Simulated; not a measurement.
Levels about the gap of amorphous alumina (Al28O42) (70 atoms in a cell of 747 Å³, 3.17 g/cm³; zone centre alone, so wide bands show as single levels with stretches between that a denser mesh fills), at the geometry that PBE relaxed, where it gives 1.0 GPa on a denser mesh. The participation number counts the atoms over which a state spreads; weights are charges in smoothed Voronoi cells. The levels come from a single point, so bond lengths are those of that geometry. Method of the levels: PBE, scalar-relativistic without spin-orbit coupling. Sampling: the zone centre alone; Fermi-Dirac width 0.02 eV; no spin polarisation. At PBE the levels at the filled edge of the gap are localised (band-tail or defect states), and the nearest spread-out levels lie 3.9 eV apart at the zone centre.

The cell was made by melting and quenching with the CHGNet potential and then relaxed with DFT. O atoms were pushed apart under 1.9 Å during the dynamics, to hinder bonds among them. The hot cell started wider than the set density and was brought back towards it in steps. It is the lowest in DFT energy of 8 quenches. It is a model cell: composition and starting density were chosen by hand, and all elements were melted together. No dispersion term was used. Its density started from a set value of 3.17 and ended at 3.17 g/cm³. Cooling (nominally 140 K/ps over its main leg) ran many orders faster than in experiment, which tends to leave more defects and strain. Values belong to this one cell and scatter from quench to quench. The volume was held where the preparation left it and the shape relaxed, at a PBE pressure of 1.0 GPa. Stress components on the final sampling reach 1.0 GPa.

```
E - E(highest filled), eV  filling  participation number        largest on  weight O  weight Al
-------------------------  -------  --------------------  ----------------  --------  ---------
-0.64                       filled                  10.6   O, 2 neighbours      0.95       0.05
-0.57                       filled                  12.4   O, 3 neighbours      0.95       0.05
-0.49                       filled                  14.0   O, 3 neighbours      0.95       0.05
-0.48                       filled                  14.8   O, 3 neighbours      0.95       0.05
-0.40                       filled                  12.8   O, 2 neighbours      0.95       0.05
-0.14                       filled                   5.4   O, 3 neighbours      0.96       0.04
0.00                        filled                   6.8   O, 3 neighbours      0.96       0.04
3.45                         empty                  57.1  Al, 4 neighbours      0.58       0.42
5.58                         empty                  22.5  Al, 4 neighbours      0.56       0.44
5.72                         empty                  25.4  Al, 4 neighbours      0.58       0.42
5.84                         empty                  19.0  Al, 4 neighbours      0.60       0.40
6.01                         empty                  44.1  Al, 5 neighbours      0.61       0.39
```

Most localised among these is the filled level at -0.14 eV, on a O atom, which has 3 neighbours (Al 1.77 Å, Al 1.91 Å, Al 1.97 Å).
